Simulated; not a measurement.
One hop of Al vacancy in corundum, charge -3 (a nearby Al jumps into the vacancy, from the lowest site run), by climbing-image NEB in supercells of different size; the k-point division is the same in both cells, which differ only in lateral size (2×2×1 and 3×3×1 conventional cells). Calculation: PBE, PAW (plane waves to 420 eV). Static nuclei, no finite-size correction. Saddle orders were checked for a part of the study's bands only and are not shown. Vacancies start on their lattice site; split forms were not set up. Charge states are imposed.

```json
[
 {"Cell and mesh": "120 sites, 2×2×2 shifted along c, single points at the band's geometries", "Hop (Å)": "2.43", "Neighbours at the saddle": "O at 1.66, O at 1.68, O at 1.86 Å", "Barrier (eV)": "1.49"},
 {"Cell and mesh": "270 sites, 2×2×2 shifted along c, single points at the band's geometries", "Hop (Å)": "2.41", "Neighbours at the saddle": "O at 1.66, O at 1.67, O at 1.86 Å", "Barrier (eV)": "…"}
]
```

### Question
What belongs in the gaps?

### Answer

- 270 sites, 2×2×2 shifted along c, single points at the band's geometries, Barrier (eV): 1.39

From the smallest to the largest cell the barrier changes by -0.10 eV.
